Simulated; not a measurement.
**A computed series for hypothetical fluorite ZrSe2: pressure series**

Take ZrSe₂ in the fluorite structure (space group Fm-3m, No. 225; a = 6.508 Å; a hypothetical phase, not in the database extracts checked) as the base.

Cell and atoms are relaxed at each pressure.

Level of theory: plane-wave PAW DFT at the PBEsol level (unnamed code 420 eV), without spin-orbit coupling, earlier PAW set.

Notes on the quantities. enthalpy: H = E + PV relative to the base's energy.

```csv
change,shortest interatomic distance,enthalpy
base,2.818 Å,–
pressure −2 GPa,2.839 Å,-0.29 eV/atom
pressure −1 GPa,2.828 Å,-0.14 eV/atom
pressure 3 GPa,2.789 Å,+0.42 eV/atom
pressure 7 GPa,2.756 Å,+0.97 eV/atom
pressure 15 GPa,2.702 Å,+2.01 eV/atom
pressure 30 GPa,2.625 Å,+3.82 eV/atom
pressure 50 GPa,2.551 Å,+6.04 eV/atom
pressure 75 GPa,2.480 Å,+8.58 eV/atom
pressure 100 GPa,2.426 Å,+10.94 eV/atom
```

Load acts through the strain it causes; cell and atoms are relaxed under it. Whether these cells are dynamically stable was not tested. Competing high-pressure phases were not computed. The final runs are not spin-polarised.
